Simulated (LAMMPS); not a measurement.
Fault surfaces of Pt (fcc) on several planes, rigid shifts with relaxation along the normal.

All values are model results, not measurements: classical force field (static), pair style eam, the elements' _u3.eam files (universal-3 set of Foiles, Baskes and Daw), run in LAMMPS.

| plane | largest on the first line | largest on the surface | first line along |
|---|---|---|---|
| (001) | 891 mJ/m² | 1520 mJ/m² | [1-10] |
| (110) | 1820 mJ/m² | 2310 mJ/m² | [001] |
| (111) | 458 mJ/m² | 850 mJ/m² | [1-10] |
